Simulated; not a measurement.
Take LiTaO3 (space group R3c, No. 161) as the base.

```
CELL_PARAMETERS angstrom
      2.56833     1.48282     4.60031
     -2.56833     1.48282     4.60031
      0.00000    -2.96565     4.60031
ATOMIC_POSITIONS crystal
  Li 0.70482 0.70482 0.70482
  Li 0.20482 0.20482 0.20482
  Ta 0.98786 0.98786 0.98786
  Ta 0.48786 0.48786 0.48786
  O  0.62250 0.87186 0.26267
  O  0.87186 0.26267 0.62250
  O  0.26267 0.62250 0.87186
  O  0.76267 0.37186 0.12250
  O  0.37186 0.12250 0.76267
  O  0.12250 0.76267 0.37186
```

Cartesian axes are those of the cell as printed.

All numbers come from r2SCAN, no spin-orbit coupling.

Base values:

| Item | Value |
|---|---|
| Shortest interatomic distance | 1.911 Å |

The change: the cell is compressed by 2.96 % along x with no lateral relaxation, atoms relaxed at fixed cell.

Question: What does the calculation give for the stress after the change?

Answer: The stress (xx, yy, zz, yz, xz, xy; compression positive) comes out as (7.58, 1.94, 2.84, -0.18, 0.00, 0.00) GPa.

Question: How does this affect the shortest interatomic distance?

Answer: The shortest interatomic distance decreases by 0.015 Å to 1.896 Å.

The cells carry an imposed strain or load. Whether these cells are dynamically stable was not tested.
